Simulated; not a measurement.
The reference is SnTe in the rock salt structure (space group Fm-3m, No. 225; a = 6.409 Å).

Level of theory: PBE (PAW, without spin-orbit coupling).

Base values:

| Property | Value |
|---|---|
| Pressure | 0.0 kbar |
| Valley order | L along ⟨111⟩ 0.05 eV; a point along ⟨110⟩, about 0.6 Å⁻¹ from Γ 0.58 eV; a point along ⟨100⟩, about 0.3 Å⁻¹ from Γ 1.02 eV |

Modification: every lattice vector is stretched by 1.50 %, atoms relaxed at fixed cell.

Q: How does this affect the electron mass?

A: The electron mass comes out as 0.084 mₑ along k, 0.12 mₑ across (at L; base: 0.033 mₑ along k, 0.13 mₑ across).

Q: Predict the new pressure.

A: The pressure goes from zero to -16.3 kbar.

Q: Estimate the effect on the valley order.

A: The order stays the same. L remains the lowest valley, and its energy above the VBM rises from 0.05 to 0.17 eV. The valleys along ⟨110⟩ and ⟨100⟩ stay well above it.

Valley energies are counted from the VBM. Those away from L are read at the points of a coarse path, so the true minima can lie lower. Spin-orbit coupling, left out here, inverts the band edges of SnTe at L, so the real gap and masses there differ and the gap can respond to strain the other way. The levels and masses belong to the bands next to the band gap. The cells carry an imposed strain or load. Effective masses come from finite differences of ±0.01 Å⁻¹. Along k means along the line from Γ to the band edge. Whether these cells are dynamically stable was not tested.
